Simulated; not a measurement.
Gap of zinc blende MgSe, (001) cell, strained to HgSe (MgSe held in this type, which need not be the stable form; held in plane at the lattice of HgSe), on one geometry relaxed at PBE.

Methods: r2SCAN (plane waves to 500 eV, PAW); HSE06 (plane waves to 420 eV, PAW). Geometries and values that name no level are of the first. Scalar-relativistic, without spin–orbit coupling. Its k-point mesh 7×7×6, Fermi–Dirac width 0.01 eV. HSE06 ran on meshes of its own (5×5×4); its edges and gaps are taken over the mesh and over extra points off it, mostly where PBE has its edges.

| level | gap (eV) |
|---|---|
| r2SCAN | ___ |
| HSE06 | 3.20 |

Q: What belongs in the gaps?

A: 
- r2SCAN, gap (eV): 2.92
